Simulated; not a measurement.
Seebeck coefficient (μV/K, mean over directions) of n-type AlP (F-43m) against carrier density, the program with r2SCAN with spin-orbit coupling, rigid bands. Computed gap 1.91 eV; densities at which minority carriers matter at this gap, or further valleys turn the trend, are left out. Conductivity mass 0.34 mₑ (harmonic mean over directions), N_c = 1.7e19 cm⁻³ at 300 K.

```tsv
electron density	300 K	500 K
1e16 cm⁻³	-854	___
1e17 cm⁻³	-656	-724
1e18 cm⁻³	-458	-525
3e18 cm⁻³	-364	-431
1e19 cm⁻³	-264	-329
3e19 cm⁻³	-178	-239
1e20 cm⁻³	-100	-149
3e20 cm⁻³	-53	-86
1e21 cm⁻³	___	___
```

### Question
Fill in the missing entries.

### Answer

- 1e16 cm⁻³, 500 K: -922
- 1e21 cm⁻³, 300 K: -28
- 1e21 cm⁻³, 500 K: -46

Rigid bands with a gap fixed in temperature, one relaxation time for all states, no polarons or phonon drag, and whether or not such doping can be reached.
